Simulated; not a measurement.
ZnS under load (space group I-4m2), PBEsol with spin-orbit coupling, rigid bands. Condition of this run: uniaxial stress zz = -2 GPa (compression positive) (the target of the relaxation). Band gap 1.97 eV, N_c = 1.77e18 cm⁻³ and N_v = 2.52e19 cm⁻³ at 300 K, conductivity masses along x (a = (0.00, 2.65, 2.76) Å; b = (2.65, 0.00, 2.76) Å; c = (2.65, 2.65, 0.00) Å) of 0.177 mₑ (electrons) and 0.639 mₑ (holes). Take k_BT = 0.02585 eV.

Problem. Find the intrinsic carrier density and the intrinsic Fermi level.

Solution. n_i = √(N_c N_v) exp(−E_g/2k_BT) = 6.68e18 × exp(−38.10) = 1.9e2 cm⁻³. The level lies (k_BT/2) ln(N_v/N_c) = 34 meV from mid-gap (positive towards the conduction band). Each 0.1 eV added to the gap lowers n_i by a factor of 6.9.

Problem. What thermal injection velocity √(2k_BT/πm) limits a ballistic channel along the direction named?

Solution. 1.28e7 cm/s for electrons and 6.73e6 cm/s for holes, a ratio of √(m_h/m_e) = 1.90, for dilute carriers.

Problem. What built-in voltage has an abrupt junction with N_A = 1e16 and N_D = 1e17 cm⁻³, all dopants ionised?

Solution. V_bi = E_g/e − (k_BT/e) ln(N_c N_v/(N_A N_D)) = 1.97 − 0.02585 × 10.71 = 1.69 V, for the computed gap.

Rigid bands with the computed gap; masses take one relaxation time for all states.
